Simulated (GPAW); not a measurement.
# Worked example: self-consistent single point of LaB6 (P1, 7 atoms in the cell) in GPAW

Computed with PBE, GPAW PAW datasets PBE (gpaw-data 1.0.1) (plane waves; GPAW).

The input file:

```python
from ase import Atoms
from ase.units import GPa
from gpaw import GPAW

atoms = Atoms(['La', 'B', 'B', 'B', 'B', 'B', 'B'],
              cell=[[4.152610, 0.000000, 0.000000],
                    [0.000000, 4.152610, 0.000000],
                    [0.000000, 0.000000, 4.152610]],
              scaled_positions=[[-0.001935, -0.002097, 0.003761],
                                [0.799945, 0.501655, 0.500412],
                                [0.199445, 0.500185, 0.495021],
                                [0.499834, 0.795799, 0.500631],
                                [0.505048, 0.198577, 0.500005],
                                [0.495323, 0.502936, 0.801855],
                                [0.502341, 0.502945, 0.198315]],
              pbc=True)

calc = GPAW(mode={'name': 'pw', 'ecut': 900},
            xc='PBE',
            kpts={'size': (6, 6, 6), 'gamma': True},
            occupations={'name': 'fermi-dirac', 'width': 0.05},
            nbands=-11,
            symmetry={'symmorphic': False, 'tolerance': 0.0005},
            maxiter=100,
            txt='-')

atoms.calc = calc

energy = atoms.get_potential_energy()
print('Energy (eV):', round(energy, 6))
forces = atoms.get_forces()
print('Forces (eV/Ang):')
print(forces.round(5))
stress = atoms.get_stress()
print('Stress (GPa, Voigt):', (stress / GPa).round(4))
```

The program printed (abridged):

```
Input parameters:
  kpts: {gamma: True,
         size: (6, 6, 6)}
  maxiter: 100
  mode: {ecut: 900,
         name: pw}
  nbands: -11
  occupations: {name: fermi-dirac,
                width: 0.05}
  symmetry: {symmorphic: False,
             tolerance: 0.0005}
  xc: PBE

species:
  La:
    name: Lanthanum
    Z: 57.0
    valence: 11
    core: 46
    charge: 0.0
    file: La.PBE.gz

    # Using partial waves for La as LCAO basis

  B:
    name: Boron
    Z: 5.0
    valence: 3
    core: 2
    charge: 0.0
    file: B.PBE.gz

    # Using partial waves for B as LCAO basis

Reference energy: -235130.060125  # eV

Spin-paired calculation

Convergence criteria:
 Maximum [total energy] change in last 3 cyles: 0.0005 eV / valence electron
 Maximum integral of absolute [dens]ity change: 0.0001 electrons / valence electron
 Maximum integral of absolute [eigenst]ate change: 4e-08 eV^2 / valence electron
 Maximum number of scf [iter]ations: 100

Symmetries present (total): 1
Symmetries with fractional translations: 0
216 k-points: 6 x 6 x 6 Monkhorst-Pack grid + [1/12,1/12,1/12]
112 k-points in the irreducible part of the Brillouin zone
       k-points in crystal coordinates                weights
   0:     0.00000000    0.00000000    0.00000000          1/216
   1:     0.00000000    0.00000000    0.16666667          2/216
   2:     0.00000000    0.00000000    0.33333333          2/216
   [... 7 lines left out ...]
          ...
 111:     0.50000000    0.50000000    0.50000000          1/216

Wave functions: Plane wave expansion
  Cutoff energy: 900.000 eV
  Number of coefficients (min, max): 4356, 4418
  Pulay-stress correction: 0.000000 eV/Ang^3 (de/decut=0.000000)

Occupation numbers: Fermi-Dirac:
  width: 0.0500  # eV

Eigensolver

Densities:
  Coarse grid: 30*30*30 grid
  Fine grid: 60*60*60 grid
  Total Charge: 0.000000

Density mixing:
  Method: separate
  Backend: pulay
  Linear mixing parameter: 0.05
  old densities: 5
  Damping of long wavelength oscillations: 50

Hamiltonian:
  XC and Coulomb potentials evaluated on a 60*60*60 grid
  External potential:
    NoExternalPotential

XC parameters: PBE with 2 nearest neighbor stencil

Number of atoms: 7
Number of atomic orbitals: 44
Number of bands in calculation: 25
Number of valence electrons: 29
Bands to converge: occupied

Density initialized from atomic densities
  25 bands from LCAO basis set

Atomic positions and initial magnetic moments

Positions:
   0 La    -0.008035   -0.008708    0.015618    ( 0.0000,  0.0000,  0.0000)
   1 B      3.321860    2.083178    2.078016    ( 0.0000,  0.0000,  0.0000)
   2 B      0.828217    2.077073    2.055629    ( 0.0000,  0.0000,  0.0000)
   3 B      2.075616    3.304643    2.078925    ( 0.0000,  0.0000,  0.0000)
   4 B      2.097267    0.824613    2.076326    ( 0.0000,  0.0000,  0.0000)
   5 B      2.056883    2.088497    3.329791    ( 0.0000,  0.0000,  0.0000)
   6 B      2.086026    2.088534    0.823525    ( 0.0000,  0.0000,  0.0000)

Unit cell:
           periodic     x           y           z      points  spacing
  1. axis:    yes    4.152610    0.000000    0.000000    30     0.1384
  2. axis:    yes    0.000000    4.152610    0.000000    30     0.1384
  3. axis:    yes    0.000000    0.000000    4.152610    30     0.1384

  Lengths:   4.152610   4.152610   4.152610
  Angles:   90.000000  90.000000  90.000000

Effective grid spacing dv^(1/3) = 0.1384

     iter     time        total  log10-change:
                         energy   eigst   dens
iter:   1 --:--:--   -53.106242
iter:   2 --:--:--   -52.193000   -0.58  -0.81
iter:   3 --:--:--   -50.573309   +0.14  -0.85
iter:   4 --:--:--   -49.164703   -0.74  -1.14
iter:   5 --:--:--   -48.897160   -1.21  -1.41
iter:   6 --:--:--   -48.936805   -1.55  -1.52
iter:   7 --:--:--   -48.860945   -1.94  -1.71
iter:   8 --:--:--   -48.870918   -2.50  -2.12
iter:   9 --:--:--   -48.869750c  -2.82  -2.40
iter:  10 --:--:--   -48.865330c  -3.33  -2.61
iter:  11 --:--:--   -48.863446c  -3.62  -2.81
iter:  12 --:--:--   -48.863470c  -3.94  -2.84
iter:  13 --:--:--   -48.863402c  -4.08  -2.83
iter:  14 --:--:--   -48.861947c  -4.33  -2.77
   [... 28 lines left out ...]
iter:  43 --:--:--   -48.859761c  -6.39  -3.78
iter:  44 --:--:--   -48.859743c  -6.11  -3.81
iter:  45 --:--:--   -48.859741c  -6.60  -3.94
iter:  46 --:--:--   -48.859754c  -6.69  -3.96
iter:  47 --:--:--   -48.859743c  -6.80  -3.98
iter:  48 --:--:--   -48.859739c  -6.89  -4.11c
iter:  49 --:--:--   -48.859738c  -7.22  -4.16c
iter:  50 --:--:--   -48.859739c  -7.60c -4.17c

Converged after 50 iterations.

Dipole moment: (0.410810, 0.375500, -0.812124) |e|*Ang

Energy contributions relative to reference atoms: (reference = -235130.060125)

Kinetic:        +50.014589
Potential:      -40.285461
External:        +0.000000
XC:             -57.979737
Entropy (-ST):   -0.009383
Local:           -0.604439
SIC:             +0.000000
--------------------------
Free energy:    -48.864431
Extrapolated:   -48.859739

Showing only first 2 kpts
 Kpt  Band  Eigenvalues  Occupancy
  0    12      9.15318    2.00000
  0    13      9.19784    2.00000
  0    14     11.21191    0.07121
  0    15     11.24562    0.03693

  1    12      8.54195    2.00000
  1    13      9.22755    2.00000
  1    14     10.23553    2.00000
  1    15     11.92553    0.00000

Fermi level: 11.04696

No gap
No difference between direct/indirect transitions
Energy (eV): -48.859739

Forces in eV/Ang:
  0 La    0.05540    0.07948   -0.10220
  1 B     0.07881   -0.18296   -0.01819
  2 B     0.06694   -0.13632    0.25503
  3 B     0.03330    0.69640   -0.01277
  4 B    -0.28643    0.03322    0.02934
  5 B     0.21920   -0.24929   -0.37445
  6 B    -0.16737   -0.24049    0.22344

Stress tensor:
    -0.001567    -0.002007    -0.000838
    -0.002007    -0.002534     0.000431
    -0.000838     0.000431    -0.001133
Stress (GPa, Voigt): [-0.2511 -0.406  -0.1815  0.0691 -0.1342 -0.3215]
```

The run converged in 50 iterations. GPAW prints stress with tension positive.

At such cutoffs GPAW's stress carries a finite-basis (Pulay) error, which enters relaxed cells too; its log prints stress with tension positive.

The starting cell comes from a database of computed structures (which also holds hypothetical and non-ambient phases and stackings), without a prior relaxation at this level. Its atoms were displaced at random from the sites of space group no. 221.

Cost on one core of a shared machine: roughly 9 min.
